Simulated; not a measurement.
System: cubic perovskite CsPbF3. Method: PBEsol+SOC (plane waves, PAW).

Run with plane-wave cutoff 520 eV, 8×8×8 k mesh, Fermi–Dirac smearing 0.01 eV, PAW data made under PBE.

The cell is scaled about its equilibrium volume:

```tsv
V (Å³/atom)	P (GPa)	direct gap at Γ (eV)	smallest gap on the k mesh (eV)
20.928	3.20	8.255	1.252
21.373	2.01	8.190	1.348
21.819	0.94	8.074	1.438
22.264	0.00	7.962	1.521
22.709	-0.84	7.854	1.598
23.154	-1.59	7.751	1.670
23.600	-2.26	7.651	1.736
```

The fundamental gap (1.52 eV at the equilibrium volume, with added k points) lies elsewhere than Γ–Γ.

Note: the relaxation could not lower the start's symmetry, so the cell can be a saddle point above a distorted one.
